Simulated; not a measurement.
Starting structure for the (000-1) surface of wurtzite CdSe, Se-terminated, SH on every top atom (bottom of the slab: 2 H on 4 bottom sites).

```
CELL_PARAMETERS angstrom
      8.76567     0.00000     0.00000
     -4.38283     7.59129     0.00000
      0.00000     0.00000    32.00000
ATOMIC_POSITIONS crystal
  Cd 0.33333 0.16667 0.30686
  Cd 0.83333 0.16667 0.30686
  Cd 0.33333 0.66667 0.30686
  Cd 0.83333 0.66667 0.30686
  Se 0.16667 0.33333 0.33464
  Se 0.66667 0.33333 0.33464
  Se 0.16667 0.83333 0.33464
  Se 0.66667 0.83333 0.33464
  Cd 0.16667 0.33333 0.41865
  Cd 0.66667 0.33333 0.41865
  Cd 0.16667 0.83333 0.41865
  Cd 0.66667 0.83333 0.41865
  Se 0.33333 0.16667 0.44643
  Se 0.83333 0.16667 0.44643
  Se 0.33333 0.66667 0.44643
  Se 0.83333 0.66667 0.44643
  Cd 0.33333 0.16667 0.53044
  Cd 0.83333 0.16667 0.53044
  Cd 0.33333 0.66667 0.53044
  Cd 0.83333 0.66667 0.53044
  Se 0.16667 0.33333 0.55822
  Se 0.66667 0.33333 0.55822
  Se 0.16667 0.83333 0.55822
  Se 0.66667 0.83333 0.55822
  Cd 0.16667 0.33333 0.64223
  Cd 0.66667 0.33333 0.64223
  Cd 0.16667 0.83333 0.64223
  Cd 0.66667 0.83333 0.64223
  Se 0.33333 0.16667 0.67001
  Se 0.83333 0.16667 0.67001
  Se 0.33333 0.66667 0.67001
  Se 0.83333 0.66667 0.67001
  H  0.33333 0.16667 0.25030
  H  0.83333 0.66667 0.25030
  S  0.33333 0.16667 0.74033
  H  0.48164 0.16667 0.74970
  S  0.83333 0.16667 0.74033
  H  0.98164 0.16667 0.74970
  S  0.33333 0.66667 0.74033
  H  0.48164 0.66667 0.74970
  S  0.83333 0.66667 0.74033
  H  0.98164 0.66667 0.74970
```

Level of theory: PBE (plane waves to 420 eV, PAW).

Slab: 42 atoms, 16.0 Å thick at the start with caps and adatoms; k 3x3x1, smearing 0.025 eV, dipole-corrected; 8 atoms held, the rest relaxed; the start repeats after half of a + b and the relaxation kept this, so atoms move in like pairs and other buckling patterns weren't tried; no spin (no spin-polarised run to compare, though such a face may carry moments), no spin-orbit, no U. Held atoms (counted from 1): 9, 10, 11, 12, 13, 14, 15, 16.

Problem. Which atoms move most when this structure relaxes, how far, and what energy is gained?

Solution. the energy falls by 2.01 eV; like top atoms buckled by 0.7 Å. It is one candidate, not shown to be the stable structure of the face. Moves over a fifth of the largest (Å, atoms counted from 1):

```
atom     Δx     Δy     Δz
----  -----  -----  -----
H38   -0.76  -1.22  -0.26
H40   -0.76  -1.22  -0.26
H36   -0.70   0.97   0.45
H42   -0.70   0.97   0.45
S35   -0.65   0.51   0.55
S41   -0.65   0.51   0.55
Cd2   -0.04   0.02   0.68
Cd3   -0.04   0.02   0.68
Cd1    0.17  -0.10  -0.45
Cd4    0.17  -0.10  -0.45
Se29  -0.11   0.03   0.35
Se32  -0.11   0.03   0.35
H33   -0.01   0.00  -0.33
H34   -0.01   0.00  -0.33
```

Path of the relaxation:

```
step  E − E_final (eV)
----  ----------------
1                2.009
4                0.527
7                0.294
11               0.185
15               0.116
18               0.025
21               0.002
24               0.000
```
